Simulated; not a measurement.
# S on the 1x1 (0001) surface of hexagonal WC (cut with top plane W), one in a 2x1 cell, started at the site 'hollow W-W-W'

These are PBE (plane waves to 420 eV, PAW) values and carry that method's errors.

Slab: 15 atoms, 8.4 Å thick at the start under the adsorbate (thin: gaps and levels are the slab's own); k 6x12x1, smearing 0.1 eV, dipole-corrected; 6 atoms held, the rest relaxed; symmetry of the start imposed; no spin, no spin-orbit, no U, no dispersion correction. At the end it is bonded to 3 W. In PBE this state lies 0.70 eV over the lowest of the starts that converged ('over C at depth 1.4 Å').

```json
{
 "adsorption energy against ⅛ S8(g)": "-230 kJ/mol",
 "work_function_of_the_top_face": "5.19 eV",
 "change_of_the_work_function": "0.29 eV",
 "change_of_the_step_from_the_bottom_to_the_top_vacuum_level_against_the_clean_slab": "0.28 eV",
 "energy_released_by_relaxation": "0.82 eV",
 "height of the binding atom over the mean of the host atoms within 0.3 Å of the top one": "1.751 Å",
 "nearest_host_atoms_of_the_binding_atom": "W at 2.41 Å, W at 2.44 Å, C at 3.53 Å",
 "largest_move_of_a_host_atom": "0.05 Å",
 "cost": "about 7 core-minutes (a rough figure)"
}
```

A negative adsorption energy means that the adsorbate is more stable on the surface than in its reference.
